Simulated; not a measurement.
Sc on the 1x1 (100) surface of rock-salt ZrN (cut with top plane N + Zr), one in a 2x2 cell, started at the site 'bridge N-Zr (span 2.3 Å)'

Host crystal: rock-salt ZrN, a metal or without a clear band gap (PBE).

Method: PBE (plane waves to 420 eV, PAW).

Slab: 33 atoms, 7.0 Å thick at the start under the adsorbate (thin: gaps and levels are the slab's own); k 5x5x1, smearing 0.1 eV, dipole-corrected; 16 atoms held, the rest relaxed; symmetry of the start imposed; no spin, no spin-orbit, no U, no dispersion correction. At the end it is bonded to N + 4 Zr. In PBE it is, or lies within 0.03 eV of, the lowest of the starts that converged.

```
Item                                                                                                                                             Result
--------------------------------------------------------------------------------------  ---------------------------------------------------------------
adsorption energy against an atom of hcp Sc                                                                                               30.2 kcal/mol
work function of the top face                                                                                                                   2.56 eV
change of the work function                                                                                                                     0.36 eV
change of the step from the bottom to the top vacuum level, against the clean slab                                                              0.33 eV
energy released by relaxation                                                                                                                   1.97 eV
height of the binding atom over the mean of the host atoms within 0.3 Å of the top one                                                          2.134 Å
nearest host atoms of the binding atom                                                                          N at 2.06 Å, Zr at 3.17 Å, Zr at 3.17 Å
largest move of a host atom                                                                                                                      0.13 Å
note                                                                                    in the relaxation the adsorbate left its starting site by 1.1 Å
cost                                                                                                                            roughly 40 core-minutes
```

A negative adsorption energy means that the adsorbate is more stable on the surface than in its reference.
